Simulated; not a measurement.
# Pressure series in ZnCu2SnS4

Take ZnCu₂SnS₄ (space group I-4, No. 82; a = 5.3175 Å, c = 10.6431 Å) as the base.

Cell and atoms are relaxed at each pressure.

Calculations: unnamed code, LDA, PAW, cutoff 420 eV, no spin-orbit coupling.

| P (GPa) | V (Å³/atom) |
|---|---|
| 0.90 | 18.622 |
| 2.10 | 18.389 |
| 4.50 | 17.967 |
| 9.00 | 17.299 |
| 14.99 | 16.582 |
| 22.49 | 15.864 |
| 30.00 | 15.279 |

### Question
Fit a third-order Birch–Murnaghan equation of state.

### Answer
Least squares on P(V) = (3B₀/2)[(V₀/V)^(7/3) − (V₀/V)^(5/3)]·[1 + (3/4)(B₀′ − 4)((V₀/V)^(2/3) − 1)] gives V₀ = 18.81 Å³/atom, B₀ = 89 GPa and B₀′ = 4.7.

Between the base and pressure 9 GPa the gap moves from 0.14 eV to 0.38 eV, a mean slope of 27 meV/GPa.

Load acts through the strain it causes; cell and atoms are relaxed under it. No phonon test of stability was made. No other phases were tried under pressure. All final runs are without spin polarisation. A zero or small gap of ZnCu2SnS4 can be the functional's error rather than a property of the material.
